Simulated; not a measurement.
Data:

Host crystal: epsilon TaN, a metal or without a clear band gap (PBE).

End structure of Cu on the 1x1 (0001) surface of epsilon TaN (cut with top plane 2 Ta), one in a 1x1 cell, started at the site 'over N at depth 1.4 Å':

```xyz
21
Lattice="5.2273 0.0000 0.0000 -2.6136 4.5270 0.0000 0.0000 0.0000 28.0000" Properties=species:S:1:pos:R:3 pbc="T T T"
Ta     0.0000     3.0180     9.6539
Ta     2.6136     1.5090     9.6539
N     -1.5889     2.7520    11.0874
N      1.0247     1.7749    11.0874
N      3.1778     0.0000    11.0874
Ta     0.0000     0.0000    11.0460
Ta     0.0000     3.0180    12.5263
Ta     2.6136     1.5090    12.5263
N     -1.5904     2.7546    13.9995
N      1.0250     1.7728    13.9992
N      3.1795    -0.0013    13.9992
Ta    -0.0006     0.0010    13.9868
Ta     0.0006     3.0165    15.4746
Ta     2.6146     1.5077    15.4746
N     -1.5860     2.7471    16.9005
N      1.0332     1.7840    16.9159
N      3.1657    -0.0027    16.9159
Ta    -0.0056     0.0096    16.9496
Ta    -0.0086     3.0228    18.3677
Ta     2.6138     1.5188    18.3677
Cu    -2.4056     4.1667    19.4116
```

Slab: 21 atoms, 8.7 Å thick at the start under the adsorbate (thin: gaps and levels are the slab's own); k 6x6x1, smearing 0.1 eV, dipole-corrected; 8 atoms held, the rest relaxed; symmetry of the start imposed; no spin, no spin-orbit, no U, no dispersion correction. At the end it is bonded to 5 Ta. In PBE it is, or lies within 0.03 eV of, the lowest of the starts that converged.

A negative adsorption energy means that the adsorbate is more stable on the surface than in its reference.

### Question
Predict the change of the step from the bottom to the top vacuum level, against the clean slab from PBE run with an electronic-structure code.

### Answer
0.099 eV

### Question
Predict the adsorption energy against an atom of fcc Cu from PBE.

### Answer
-0.98 eV

### Question
Estimate the work function of the top face that PBE returns for this input.

### Answer
4.60 eV
